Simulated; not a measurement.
Amorphous In₂₄O₃₇Na₂, 63 atoms at 6.33 g/cm³, one PBE-relaxed geometry, zone centre. Methods: PBE, scalar-relativistic without spin-orbit coupling; r2SCAN, scalar-relativistic without spin-orbit coupling; HSE06, scalar-relativistic without spin-orbit coupling. Plane waves to 420 eV (r2SCAN 500 eV); exact exchange is cut at the cell's faces. At PBE the levels at the filled edge of the gap are localised (band-tail or defect states). The PBE spacing is well above the smearing width (0.02 eV) but shifts somewhat with the k-mesh, so it is a value of this cell and mesh. All rungs ran without spin polarisation.

The cell was made by melting and quenching with the CHGNet potential and then relaxed with DFT. O atoms were pushed apart under 1.9 Å during the dynamics, to hinder bonds among them. The hot cell started wider than the set density and was brought back towards it in steps. It is the lowest in DFT energy of 2 quenches. It is a model cell: composition and starting density were chosen by hand, and all elements were melted together. No dispersion term was used. Its density started from a set value of 6.32 and ended at 6.33 g/cm³. The quench (nominally 330 K/ps over its main leg) was far faster than any real one, so the model tends to hold more defects than a real film. Values belong to this one cell and scatter from quench to quench. Volume and shape were free in the relaxation.

The relaxation ran on the zone centre alone. At PBE the level gap is 0.33 eV on a 2×2×2 Γ-centred mesh, and the spacing at the zone centre alone 0.38 eV.

### Question
What zone-centre spacing does r2SCAN give, roughly?

### Answer
0.75 eV (+0.37 eV against PBE).

### Question
What zone-centre spacing does HSE06 give, roughly?

### Answer
1.66 eV (+1.29 eV against PBE).

The highest filled and the lowest empty state spread over these numbers of atoms (participation numbers): PBE: 5.5 and 57.2; r2SCAN: 4.7 and 58.6; HSE06: 4.9 and 58.8.
